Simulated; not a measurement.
ZnTe under load (space group R3m), PBEsol with spin-orbit coupling, rigid bands run with an electronic-structure code. Condition of this run: uniaxial stress along [111] of 2 GPa (compression positive) (the target of the relaxation). Band gap 0.93 eV, N_c = 6.26e17 cm⁻³ and N_v = 4.34e18 cm⁻³ at 300 K, direction-averaged conductivity masses of 0.0905 mₑ (electrons) and 0.293 mₑ (holes). Take k_BT = 0.02585 eV.

**Question.** What thermal injection velocity √(2k_BT/πm) limits a ballistic channel?

**Answer.** 1.79e7 cm/s for electrons and 9.94e6 cm/s for holes, a ratio of √(m_h/m_e) = 1.80, for dilute carriers and the averaged masses. Under this stress holes are much lighter along [111] than across it, so their velocity depends on the channel's direction.

**Question.** What built-in voltage has an abrupt junction with N_A = 1e16 and N_D = 1e17 cm⁻³, all dopants ionised?

**Answer.** V_bi = E_g/e − (k_BT/e) ln(N_c N_v/(N_A N_D)) = 0.93 − 0.02585 × 7.91 = 0.73 V, for the computed gap.

**Question.** Find the intrinsic carrier density and the intrinsic Fermi level.

**Answer.** n_i = √(N_c N_v) exp(−E_g/2k_BT) = 1.65e18 × exp(−17.99) = 2.5e10 cm⁻³. The level lies (k_BT/2) ln(N_v/N_c) = 25 meV from mid-gap (positive towards the conduction band). Each 0.1 eV added to the gap lowers n_i by a factor of 6.9.

Rigid bands with the computed gap, which PBEsol makes much too small for ZnTe: the real n_i is far lower and the built-in voltage higher. The masses take one relaxation time for all states.
